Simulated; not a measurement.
End structure of N on a O site (middle of the slab) in a 2x2 cell of the 1x1 (10-10) surface of wurtzite ZnO (cut with top plane O + Zn):

Host crystal: wurtzite ZnO, with a band gap (PBE, scalar-relativistic without spin-orbit coupling).

```yaml
crystal:
  lattice:
    - [6.55898, 0.00000, 0.00000]
    - [0.00000, 10.58758, 0.00000]
    - [0.00000, 0.00000, 28.50000]
  atoms:
    - { symbol: O, position: [0.25000, 0.18872, 0.33452] }
    - { symbol: O, position: [0.25000, 0.68872, 0.33452] }
    - { symbol: O, position: [0.75000, 0.18872, 0.33452] }
    - { symbol: O, position: [0.75000, 0.68872, 0.33452] }
    - { symbol: Zn, position: [0.25000, 0.51563, 0.34633] }
    - { symbol: Zn, position: [0.25000, 0.01563, 0.34633] }
    - { symbol: Zn, position: [0.75000, 0.51563, 0.34633] }
    - { symbol: Zn, position: [0.75000, 0.01563, 0.34633] }
    - { symbol: O, position: [0.99899, 0.43591, 0.36671] }
    - { symbol: O, position: [0.00002, 0.93592, 0.36735] }
    - { symbol: O, position: [0.50101, 0.43591, 0.36671] }
    - { symbol: O, position: [0.49998, 0.93592, 0.36735] }
    - { symbol: Zn, position: [0.00000, 0.24739, 0.36289] }
    - { symbol: Zn, position: [0.00000, 0.74739, 0.36289] }
    - { symbol: Zn, position: [0.50000, 0.24739, 0.36289] }
    - { symbol: Zn, position: [0.50000, 0.74739, 0.36289] }
    - { symbol: O, position: [0.99982, 0.18313, 0.43252] }
    - { symbol: O, position: [0.99838, 0.68633, 0.43225] }
    - { symbol: O, position: [0.50018, 0.18313, 0.43252] }
    - { symbol: O, position: [0.50162, 0.68633, 0.43225] }
    - { symbol: Zn, position: [0.00749, 0.49729, 0.43665] }
    - { symbol: Zn, position: [0.00070, 0.99622, 0.43652] }
    - { symbol: Zn, position: [0.49251, 0.49729, 0.43665] }
    - { symbol: Zn, position: [0.49930, 0.99622, 0.43652] }
    - { symbol: N, position: [0.25000, 0.43408, 0.46770] }
    - { symbol: O, position: [0.25000, 0.93219, 0.46749] }
    - { symbol: O, position: [0.75000, 0.43569, 0.46662] }
    - { symbol: O, position: [0.75000, 0.93396, 0.46763] }
    - { symbol: Zn, position: [0.25000, 0.25045, 0.46442] }
    - { symbol: Zn, position: [0.25000, 0.74194, 0.46539] }
    - { symbol: Zn, position: [0.75000, 0.24532, 0.46421] }
    - { symbol: Zn, position: [0.75000, 0.74417, 0.46527] }
    - { symbol: O, position: [0.25000, 0.18167, 0.53224] }
    - { symbol: O, position: [0.25000, 0.68480, 0.53302] }
    - { symbol: O, position: [0.75000, 0.18564, 0.53191] }
    - { symbol: O, position: [0.75000, 0.68333, 0.53241] }
    - { symbol: Zn, position: [0.25000, 0.49135, 0.53277] }
    - { symbol: Zn, position: [0.25000, 0.99318, 0.53480] }
    - { symbol: Zn, position: [0.75000, 0.49308, 0.53461] }
    - { symbol: Zn, position: [0.75000, 0.99560, 0.53479] }
    - { symbol: O, position: [0.99940, 0.43587, 0.56801] }
    - { symbol: O, position: [0.99903, 0.93469, 0.56722] }
    - { symbol: O, position: [0.50060, 0.43587, 0.56801] }
    - { symbol: O, position: [0.50097, 0.93469, 0.56722] }
    - { symbol: Zn, position: [0.00175, 0.24806, 0.56276] }
    - { symbol: Zn, position: [0.99970, 0.74653, 0.56365] }
    - { symbol: Zn, position: [0.49825, 0.24806, 0.56276] }
    - { symbol: Zn, position: [0.50030, 0.74653, 0.56365] }
    - { symbol: O, position: [0.99994, 0.18578, 0.63187] }
    - { symbol: O, position: [0.99964, 0.68549, 0.63268] }
    - { symbol: O, position: [0.50006, 0.18578, 0.63187] }
    - { symbol: O, position: [0.50036, 0.68549, 0.63268] }
    - { symbol: Zn, position: [0.00002, 0.49683, 0.63728] }
    - { symbol: Zn, position: [0.99988, 0.99744, 0.63681] }
    - { symbol: Zn, position: [0.49998, 0.49683, 0.63728] }
    - { symbol: Zn, position: [0.50012, 0.99744, 0.63681] }
    - { symbol: O, position: [0.25000, 0.43775, 0.66596] }
    - { symbol: O, position: [0.25000, 0.93838, 0.66531] }
    - { symbol: O, position: [0.75000, 0.43783, 0.66603] }
    - { symbol: O, position: [0.75000, 0.93868, 0.66555] }
    - { symbol: Zn, position: [0.25000, 0.26522, 0.65305] }
    - { symbol: Zn, position: [0.25000, 0.76528, 0.65342] }
    - { symbol: Zn, position: [0.75000, 0.26541, 0.65297] }
    - { symbol: Zn, position: [0.75000, 0.76558, 0.65370] }
```

Model: 64-atom slab, 9.4 Å thick at the start (thin: gaps and levels are the slab's own), 3x2x1 mesh, Fermi-Dirac 0.01 eV, dipole correction, 12 atoms held, the rest relaxed; held to the start's symmetry, so lower structures may exist; spin-polarised, ending with about 0.2 μB a cell, a value that depends on the mesh; orders that need a larger cell were not tried, no spin-orbit, no U. The slab shows no gap over 0.04 eV on its mesh.

Task: Give the formation energy against ½ N2(g), ½ O2(g) at the level PBE.

Result: 4.46 eV

Task: Give the change of the step from the bottom to the top vacuum level, against the clean slab at the level PBE.

Result: 0.013 eV
